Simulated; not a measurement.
Consider these faces of fcc Pt, relaxed from ideal cuts in 1x1 cells: (100), (110), (111).

Computed with PBE (plane waves to 420 eV, PAW).

Problem. Order them by surface energy (lowest first) at the level PBE.

Solution. (111) (1.47 J/m²), (100) (1.87 J/m²), (110) (1.90 J/m²)
